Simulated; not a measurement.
Take ZnS in the wurtzite structure (space group P6_3mc, No. 186) as the base.

```
CELL_PARAMETERS angstrom
      3.78216     0.00000     0.00000
     -1.89108     3.27545     0.00000
      0.00000     0.00000     6.20765
ATOMIC_POSITIONS crystal
  Zn 0.33333 0.66667 0.00042
  Zn 0.66667 0.33333 0.50042
  S  0.33333 0.66667 0.37458
  S  0.66667 0.33333 0.87458
```

Cartesian axes are those of the cell as printed.

Computed with PBEsol, no SOC.

For the base:

- Valence-band top at Γ: 0.00, 0.00, -0.09 eV

Modification: tensor shear ε_xz = +0.67 % (engineering shear γ = 0.0134); the atoms relax in the strained cell.

What happens to the stress and valence-band top at Γ?

The stress (xx, yy, zz, yz, xz, xy; compression positive) is (-0.01, 0.00, 0.00, 0.00, -0.38, 0.00) GPa; the valence-band top at Γ (three highest levels, from the VBM) becomes 0.00, -0.01, -0.11 eV (base: 0.00, 0.00, -0.09 eV).

The levels and masses belong to the bands next to the band gap. No phonon test of stability was made.
